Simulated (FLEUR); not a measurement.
FLEUR run on Sr₃SbN (Pm-3m, 5 atoms in the cell): self-consistent single point.

Computed with PBEsol, all-electron FLAPW (FLEUR), scalar-relativistic valence in FLEUR.

The change in words: lattice scaled by 0.98. Reference geometry:
```xyz
5
Lattice="5.1950 0.0000 0.0000 0.0000 5.1950 0.0000 0.0000 0.0000 5.1950" Properties=species:S:1:pos:R:3 pbc="T T T"
Sr     0.0000     2.5975     2.5975
Sr     2.5975     0.0000     2.5975
Sr     2.5975     2.5975     0.0000
Sb     0.0000     0.0000     0.0000
N      2.5975     2.5975     2.5975
```

Reference input (self-consistent single point, DFT, PBEsol, all-electron FLAPW (FLEUR), scalar-relativistic valence): Kmax = 3.8 1/bohr; GmaxXC = 15.2 1/bohr; xcFunctional = PBEs; jspins = 1; l_soc = F; mode = hist; fermiSmearingEnergy = 0.00073499 Htr; mesh (inpgen div1-3) = 5 5 5; inpgen gamma flag = false; Gmax = 15.2 1/bohr; numbands = 0; maxIterBroyd = 40. This run's input differs from it in these lines:

```diff
@@ -3,5 +3,5 @@
 &input film=f /
-5.1949700000 0.0000000000 0.0000000000
-0.0000000000 5.1949700000 0.0000000000
-0.0000000000 0.0000000000 5.1949700000
+5.0910710000 0.0000000000 0.0000000000
+0.0000000000 5.0910710000 0.0000000000
+0.0000000000 0.0000000000 5.0910710000
 1.8897261246
@@ -47,5 +47,5 @@
          <bravaisMatrix>
-            <row-1>    9.8170705255132606     0.0000000000000000     0.0000000000000000</row-1>
-            <row-2>    0.0000000000000000     9.8170705255132606     0.0000000000000000</row-2>
-            <row-3>    0.0000000000000000     0.0000000000000000     9.8170705255132606</row-3>
+            <row-1>    9.6207298708934470     0.0000000000000000     0.0000000000000000</row-1>
+            <row-2>    0.0000000000000000     9.6207298708934470     0.0000000000000000</row-2>
+            <row-3>    0.0000000000000000     0.0000000000000000     9.6207298708934470</row-3>
          </bravaisMatrix>
```

The program printed (abridged):

```
 Iteration:     1   Distance:      13.26614638 me/bohr^3
 Iteration:     2   Distance:      10.88737380 me/bohr^3
 Iteration:     3   Distance:       4.18913330 me/bohr^3
 Iteration:     4   Distance:       6.15231895 me/bohr^3
 Iteration:     5   Distance:       1.15498434 me/bohr^3
   [... 10 lines left out ...]
 Iteration:    16   Distance:       0.00014059 me/bohr^3
 Iteration:    17   Distance:       0.00003919 me/bohr^3
 Iteration:    18   Distance:       0.00005973 me/bohr^3
 Iteration:    19   Distance:       0.00000336 me/bohr^3
 Run finished successfully
 Stop message:
   Structural relaxation: Done

[file out, last iteration]
             iter=     20
[...]
          total density-effective poten   -2.6266002677E+04
          total charge density-energy d   -4.8463263258E+02
 Updated energy parameters for spin:           1
[...]
 fermi energy and band-weighting factors:

[...]
FERMIE:
          first approx. to ef    (T=0)  :   0.267575 htr   (energy of the highest occ. eigenvalue)
          number of occ. states  (T=0)  :        250
          first approx. to seigv (T=0)  : -17.914035 htr
          sum of weights of occ. states :  25.000000
          sum of semicore charge        :   0.000000 e
FERHIS:  Fermi-Energy by histogram:
          bandgap                     :   0.004868 htr
   [... lines left out ...]
          charge neutrality (T=0)     :   0.000000    (zero if the highest occ. eigenvalue is "entirely" occupied)
     EF_NEWTON:  Adjust Fermi-Energy by Newton-Method.
 Direct bandgap for spin            1 :    4.8677634166977013E-003  Htr
 ---->    free energy=                    -16069.3917706079 htr
   [... lines left out ...]
 TOTAL FORCE FOR ATOM TYPE=  1  X=  0.000   Y=  4.810   Z=  4.810
                       FX_TOT= 0.000000 FY_TOT= 0.000000 FZ_TOT= 0.000000
 TOTAL FORCE FOR ATOM TYPE=  2  X=  0.000   Y=  0.000   Z=  0.000
                       FX_TOT= 0.000000 FY_TOT= 0.000000 FZ_TOT= 0.000000
 TOTAL FORCE FOR ATOM TYPE=  3  X=  4.810   Y=  4.810   Z=  4.810
                       FX_TOT= 0.000000 FY_TOT= 0.000000 FZ_TOT= 0.000000
 Structural relaxation: Done
```

The run converged in 19 iterations. FLEUR gives forces in its relaxation mode, with a further iteration, so its stop message speaks of a relaxation. Against the reference run the free energy falls by 3.2 meV/atom and the gap on the mesh goes from 0.263 to 0.132 eV.

The starting cell comes from a database of computed structures (which also holds hypothetical and non-ambient phases and stackings), without a prior relaxation at this level. For this run, on top of that: lattice scaled by 0.98. Spin-orbit coupling is off. Values depend on the basis (sphere radii, cutoffs, local orbitals), which need not be converged.

Cost on one core of a shared machine: roughly 70 s.
